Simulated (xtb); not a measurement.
xtb 6.7.1, GFN2-xTB: W(NMe)(NtBu)(OH)(OMe) (C[N]=[W]([OH])(=[N]C(C)(C)C)[O]C), 27 atoms. The geometry is a generated start, not checked to be a minimum at this level.

```
Item                                                                                                           Result
------------------------  -------------------------------------------------------------------------------------------
method                                                                                                       GFN2-xTB
--acc                                                                                                     1 (default)
--etemp (K)                                                                                             300 (default)
detailed input (--input)  none: ANC optimiser, Lindh (1995) Hessian, microcycle=20, maxdispl=1.0, hlow=0.01 (default)
basis functions                                                                                                    66
valence electrons                                                                                                  68
```

```xyz
27

W      0.6463     1.1161    -1.1323
N      0.5093    -0.2183    -2.3165
C      0.2859    -1.3711    -3.1239
H     -0.1316    -1.0906    -4.1024
H      1.2262    -1.9098    -3.3086
H     -0.4154    -2.0717    -2.6438
N     -0.2668     0.7185     0.3617
C     -1.0863    -0.1160     1.1716
C     -1.0525    -1.5437     0.5850
C     -0.5629    -0.1419     2.6196
C     -2.5335     0.4111     1.1511
H     -1.6027    -2.2428     1.2108
H     -1.4883    -1.5206    -0.4130
H     -0.0116    -1.8618     0.4977
H     -1.1886    -0.7765     3.2421
H      0.4555    -0.5238     2.6287
H     -0.5601     0.8645     3.0311
H     -3.1922    -0.2483     1.7108
H     -2.5712     1.4060     1.5877
H     -2.8701     0.4718     0.1156
O     -0.0725     2.7545    -1.8631
H     -0.7715     3.3468    -2.1555
O      2.4777     1.2748    -0.6189
C      3.4861     0.8952     0.2625
H      3.7439    -0.1639     0.1050
H      4.3856     1.5057     0.0902
H      3.1615     1.0358     1.3068
```

Charge 0 and multiplicity 1 are set for this test and not shown to be the ground state.

The structure is relaxed from this start with --opt LEVEL for the levels crude, sloppy, loose, lax, normal, tight, vtight, extreme, once each. Up to the end of the extreme run atoms move by at most 1.6 Å along an axis.

Q: Choose the cheapest level whose final energy lies within 5 meV of that of extreme.

A: tight: 91 cycles against 94, ending 0.0069 meV above.

```csv
level,cycles,energy above the extreme run (meV),gradient norm (eV/Å)
crude,1,50,0.15
sloppy,1,50,0.15
loose,1,50,0.15
lax,6,46,0.084
normal,22,42,0.016
tight,91,under 0.01,0.010
vtight,93,under 0.01,0.0039
extreme,94,—,0.0020
```
